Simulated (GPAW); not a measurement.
A working GPAW input for LiI (P1, 2 atoms in the cell) (DFT PBE, plane waves, GPAW PAW datasets PBE (gpaw-data 1.0.1)):

```python
from ase import Atoms
from ase.units import GPa
from gpaw import GPAW

atoms = Atoms(['Li', 'I'],
              cell=[[0.000000, 2.984175, 2.984175],
                    [2.984175, 0.000000, 2.984175],
                    [2.984175, 2.984175, 0.000000]],
              scaled_positions=[[0.004202, -0.001889, 0.000539],
                                [0.495798, 0.501889, 0.499461]],
              pbc=True)

calc = GPAW(mode={'name': 'pw', 'ecut': 550},
            xc='PBE',
            kpts={'size': (6, 6, 6), 'gamma': True},
            occupations={'name': 'fixed-uniform'},
            nbands=-4,
            convergence={'forces': 0.001, 'bands': -2},
            symmetry={'symmorphic': False, 'tolerance': 0.0005},
            maxiter=100)

atoms.calc = calc

energy = atoms.get_potential_energy()
print('Energy (eV):', round(energy, 6))
forces = atoms.get_forces()
print('Forces (eV/Ang):')
print(forces.round(5))
stress = atoms.get_stress()
print('Stress (GPa, Voigt):', (stress / GPa).round(4))
```

The run converged in 23 iterations: free energy E − TS (from the program's reference atoms) -5.8010 eV; top of the valence band (on the code's own zero) 2.11 eV; gap on the k-point mesh 4.36 eV; pressure 0.58 GPa; largest force (vector length) 0.014 eV/Å. Each of these slips is then made, one at a time:

(1)
```diff
-calc = GPAW(mode={'name': 'pw', 'ecut': 550},
+calc = GPAW(mode={'name': 'pw', 'ecut': 80},
```

(2)
```diff
-            nbands=-4,
-            convergence={'forces': 0.001, 'bands': -2},
+            nbands=2,
+            convergence={'forces': 0.001},
```

Question: How does each altered input end?

Answer: 
(1) A basis or grid far too coarse for these potentials. The run converged in 15 iterations without an error; against the sound input the free energy goes up by 135 meV/atom, the pressure goes from 0.58 to -2.83 GPa, the largest force goes from 0.014 to 0.019 eV/Å and the gap on the mesh goes from 4.361 to 4.322 eV.

(2) Too few bands. The program stopped before any SCF iteration, with the message: ValueError: Too few bands! Electrons: 8.000000, bands: 2.

The starting cell comes from a database of computed structures (which also holds hypothetical and non-ambient phases and stackings), without a prior relaxation at this level. Its atoms were displaced at random from the sites of space group no. 225. Spin-orbit coupling is off.

Left out of this page: 4 runs of the series outside the window shown, repeating another row's setting, or not comparable; 1 run of the series unsound by tests on forces, stress, charge or solver warnings.
